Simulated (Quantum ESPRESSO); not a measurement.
Quantum ESPRESSO run on BeSO₄ (I-4, 6 atoms in the cell): self-consistent single point.

Method of the run: BLYP, GBRV 1.5 ultrasoft (PBE) pseudopotentials (plane waves; Quantum ESPRESSO 7.5).

```
CELL_PARAMETERS angstrom
     -2.24500     2.24500     3.45000
      2.24500    -2.24500     3.45000
      2.24500     2.24500    -3.45000
ATOMIC_POSITIONS crystal
  S  0.00000 0.00000 0.00000
  Be 0.75000 0.25000 0.50000
  O  0.36400 0.00200 0.10600
  O  0.99800 0.10400 0.36200
  O  0.89600 0.25800 0.89400
  O  0.74200 0.63600 0.63800
```

Reference input (self-consistent single point, DFT, PBEsol, plane waves, GBRV 1.5 ultrasoft (PBESOL) pseudopotentials): ecutwfc = 40 Ry; ecutrho = 200 Ry; occupations = smearing; smearing = methfessel-paxton; degauss = 0.0036749 Ry; potentials = {S: s_pbesol_v1.4.uspp.F.UPF, Be: be_pbesol_v1.4.uspp.F.UPF, O: o_pbesol_v1.2.uspp.F.UPF}; K_POINTS = automatic 8 8 8 1 1 1; conv_thr = 1e-09 Ry; mixing_beta = 0.3. This run's input differs from it in these lines:

```diff
@@ -17,2 +17,3 @@
   degauss = 0.0036749,
+  input_dft = 'blyp',
 /
@@ -23,5 +24,5 @@
 ATOMIC_SPECIES
-S     32.0600  s_pbesol_v1.4.uspp.F.UPF
-Be     9.0122  be_pbesol_v1.4.uspp.F.UPF
-O     15.9990  o_pbesol_v1.2.uspp.F.UPF
+S     32.0600  s_pbe_v1.4.uspp.F.UPF
+Be     9.0122  be_pbe_v1.4.uspp.F.UPF
+O     15.9990  o_pbe_v1.2.uspp.F.UPF
 CELL_PARAMETERS angstrom
```

Output (repeated stretches shortened):

```
     Self-consistent Calculation

     iteration #  1     ecut=    40.00 Ry     beta= 0.30

     total energy              =    -181.27228831 Ry
     estimated scf accuracy    <       1.70545748 Ry

     iteration #  2     ecut=    40.00 Ry     beta= 0.30

     total energy              =    -181.50323228 Ry
     estimated scf accuracy    <       0.08555376 Ry

     iteration #  3     ecut=    40.00 Ry     beta= 0.30

     total energy              =    -181.52032100 Ry
     estimated scf accuracy    <       0.01938571 Ry

   [... 8 blocks of this kind left out ...]

     iteration # 12     ecut=    40.00 Ry     beta= 0.30

     total energy              =    -181.52262024 Ry
     estimated scf accuracy    <          3.4E-09 Ry

     iteration # 13     ecut=    40.00 Ry     beta= 0.30
     End of self-consistent calculation

     the Fermi energy is     6.0749 ev

!    total energy              =    -181.52262027 Ry
     estimated scf accuracy    <          3.6E-11 Ry
     smearing contrib. (-TS)   =       0.00000000 Ry
     internal energy E=F+TS    =    -181.52262027 Ry

     convergence has been achieved in  13 iterations

     Forces acting on atoms (cartesian axes, Ry/au):

     atom    1 type  1   force =     0.00000000    0.00000000    0.00000000
     atom    2 type  2   force =    -0.00000000    0.00000000   -0.00000000
     atom    3 type  3   force =    -0.02235966   -0.02886956   -0.05450592
     atom    4 type  3   force =    -0.02886956    0.02235966    0.05450592
     atom    5 type  3   force =     0.02235966    0.02886956   -0.05450592
     atom    6 type  3   force =     0.02886956   -0.02235966    0.05450592

     Total force =     0.131214     Total SCF correction =     0.000019

          total   stress  (Ry/bohr**3)                   (kbar)     P=       81.21
   0.00068685   0.00000000   0.00000000          101.04        0.00        0.00
  -0.00000000   0.00068685   0.00000000           -0.00      101.04        0.00
   0.00000000  -0.00000000   0.00028248            0.00       -0.00       41.55

   JOB DONE.
```

The run converged in 13 iterations. Against the reference run the pressure goes from 1.69 to 8.12 GPa, the largest force goes from 2.016 to 1.687 eV/Å and the gap on the mesh goes from 6.972 to 7.066 eV.

The starting cell comes from a database of published, mostly measured structures (it also holds non-ambient and calculated ones), without a prior relaxation at this level. With a pressure of about 8 GPa the cell is away from its equilibrium volume at this level. Forces in this geometry exceed 1 eV/Å. The shifted mesh does not hold Γ, so a gap read on it misses any band edge there.

Cost on one core of a shared machine: roughly 2 min.
